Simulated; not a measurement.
The program is run on Sb₂Pt (Pa-3, 12 atoms in the cell), and the run fails. The aim is a self-consistent single point with DFT, PBE, plane waves, PAW files.

Cell that was meant: a = 6.4998 Å, b = 6.4998 Å, c = 6.4998 Å, α = 90.00°, β = 90.00°, γ = 90.00°.

Part of the input:

Input:
```yaml
kpoints:
  mp_grid: { grid: [5, 5, 5], shift: [0.5, 0.5, 0.5] }
hamiltonian:
  xc: gga
  pseudopotentials: { paw: { folder: ./paw }, kind: paw }
scf:
  occupations: { method: cold, width: 0.0073 Ry }
```

Log, with long lists cut:

```
Error: YAML parse error: error: line 23 column 7: hamiltonian.xc: unknown variant `gga`, expected one of `lda`, `lda-pw`, `pw92`, `pbe`, `pbesol`, `rpbe`, `revpbe`, `blyp`, `pbe0`, `revpbe0`, `b3lyp`, `b3lyp5`, `hse06`, `wpbeh`, `hiss`, `lc_wpbe`, `cam_b3lyp`, `hf`, `r2scan`, `r2scanh`, `r2scan0`, `r2scan50`
  --> <input>:23:7
   |
21 |   mp_grid: { grid: [5, 5, 5], shift: [0.5, 0.5, 0.5] }
22 | hamiltonian:
23 |   xc: gga
   |       ^ hamiltonian.xc: unknown variant `gga`, expected one of `lda`, `lda-pw`, `pw92`, `pbe`, `pbesol`, `rpbe`, `revpbe`, `blyp`, `pbe0`, `revpbe0`, [...]
24 |   pseudopotentials: { paw: { folder: ./paw }, kind: paw }
25 | scf:
   |
```

**Question.** Read the log: what does the program object to, and what is the fix?

**Answer.** The fault is a value that the program does not know. The key takes a closed list of words, and names differ between codes. To fix it, use one of the words that the key accepts. The program stopped before any SCF iteration.

The sound input it was made from differs as follows (other fixes are possible):
```diff
-  xc: gga
+  xc: pbe
```

With that input, the run converged in 8 iterations: free energy E − TS (on the zero of these files) -101980.9682 eV; Fermi level (on the code's own zero) 14.24 eV; pressure 2.80 GPa; largest force (vector length) 0.074 eV/Å (DFT, PBE, plane waves, PAW files).

On the sound input: the starting cell comes from a database of computed structures (which also holds hypothetical and non-ambient phases and stackings), without a prior relaxation at this level. Spin polarisation is off. The program's pressure includes its estimate of the finite-basis (Pulay) stress.
